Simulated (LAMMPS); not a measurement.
Consider a symmetric tilt boundary about [001] in Ni (fcc), boundary plane (940) of one grain on (9-40) of the other (0 K).

Method: classical force field (static), pair style eam/alloy, file NiAlH_jea.eam.alloy; code LAMMPS.

| Property | Result |
|---|---|
| boundary energy (lowest found) | 1.26 J/m² |
| excess volume | 0.42 Å |
| Σ | 97 |
| rotation about the axis | 47.92 ° |
| disorientation (full cubic symmetry) | 42.08 ° |
| largest excess energy of an atom | 0.50 eV |
| lattice constant at 0 K | 3.520 Å |
| cost | very roughly 2.2 core-minutes |

Potential: file NiAlH_jea.eam.alloy of the LAMMPS distribution; its header cites Moody and Baskes, Modell Sim Mater Sci Eng, 3, 289-307 (1995).
